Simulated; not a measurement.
Adsorption energy and surface dipole of H on the 1x1 (111) surface of fcc Au (the real clean face reconstructs), one in a 1x1 cell, started at the site 'hollow Au-Au-Au over Au at depth 2.4 Å', worked from the runs' numbers; total energies count from the potentials' own zero.

The numbers are results of PBE (plane waves to 420 eV, PAW), not measurements.

Model: 4-atom Au slab, 7.2 Å thick at the start under the adsorbate (thin: gaps and levels are the slab's own), 12x12x1 mesh, Fermi-Dirac 0.1 eV, dipole correction, 2 atoms held, the rest relaxed; start symmetry kept, larger cells not searched; no spin, no spin-orbit, no U, no dispersion correction. At the end it is bonded to 3 Au. In PBE it is, or lies within 0.03 eV of, the lowest of the starts that converged.

| quantity | value |
|---|---|
| slab with the adsorbate | -52612.216 eV |
| clean slab, same cell and mesh | -52596.616 eV |
| reference, ½ H2(g) | -15.872 eV |
| area of the cell | 7.48 Å² |
| change of the step from the bottom to the top vacuum level | -0.603 eV |

Q: What is the adsorption energy against this reference?

A: E(slab + adsorbate) − E(slab) − E(reference) = 0.27 eV, so in this state the adsorbate is less stable than in the reference, at a coverage of 13.36 a nm².

Q: What dipole does adsorption add to the slab along the outward normal (Helmholtz relation, ε₀ = 0.005526 e/(V·Å))?

A: p = −ε₀·A·ΔV = 0.025 e·Å = 0.12 D; its positive end points to the vacuum, which lowers the vacuum level.
